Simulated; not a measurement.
Consider a 16-atom cell of Cd(Se,Te) started in the zinc blende structure, site fractions Se 0.625, Te 0.375, short-range order -0.07 among the nearest mixed sites of the first mixed sublattice (0 is random, a negative value favours unlike neighbours), space group P1 at the end. Its start:

```
CELL_PARAMETERS angstrom
     -0.00369     6.36354     6.36367
      6.36555    -0.00561     6.36558
      6.36397     6.36388    -0.00403
ATOMIC_POSITIONS crystal
  Cd 0.00000 0.00142 0.00065
  Cd 0.99572 0.01840 0.49272
  Cd 0.01111 0.48700 0.01056
  Cd 0.01040 0.48617 0.48885
  Cd 0.49461 0.01807 0.99689
  Cd 0.49211 0.01840 0.49495
  Cd 0.48710 0.48742 0.01190
  Cd 0.50675 0.48195 0.50386
  Se 0.12611 0.11982 0.12464
  Se 0.12384 0.11927 0.63179
  Se 0.12067 0.63317 0.12218
  Te 0.12025 0.63011 0.62370
  Se 0.63074 0.12061 0.12684
  Se 0.62772 0.11629 0.62904
  Te 0.62486 0.63056 0.11784
  Te 0.62399 0.63025 0.62499
```

The mixing enthalpy is taken against the end members in the zinc blende type (which need not be the stable form of CdSe), relaxed in the same cell and mesh.

Levels used, each named beside its values: PBE (plane waves to 420 eV, PAW); PBE with spin-orbit coupling (plane waves to 420 eV, PAW). Geometries and values that name no level are of the first. Values not marked SOC have no spin–orbit coupling. Its k-point mesh 4×4×4, Fermi–Dirac width 0.01 eV.

```json
[
 {"end member": "CdSe", "weight": "0.625", "volume per atom (Å³)": "29.73", "PBE gap (eV)": "0.49"},
 {"end member": "CdTe", "weight": "0.375", "volume per atom (Å³)": "36.26", "PBE gap (eV)": "0.58"}
]
```

Question: Predict the alloy's volume, bond lengths, mixing enthalpy and gap.

Answer: 
| Property | Value |
|---|---|
| volume per atom | 32.07 Å³ |
| Cd–Se bonds (within 1.22 times the sum of covalent radii) | 2.711 Å on average, from 2.664 to 2.745 (20) |
| Cd–Te bonds (within 1.22 times the sum of covalent radii) | 2.824 Å on average, from 2.805 to 2.842 (12) |
| mixing enthalpy per site of the mixed sublattice | 32 meV |
| departure of the mean lattice parameter from Vegard's line | under 0.15 %, inside the noise of the relaxations |
| PBE gap over the mesh and listed points off it | 0.22 eV |
| PBE+SOC gap over the mesh and listed points off it | closed or nearly so |
| gap bowing from this cell (PBE) | 1.3 eV |
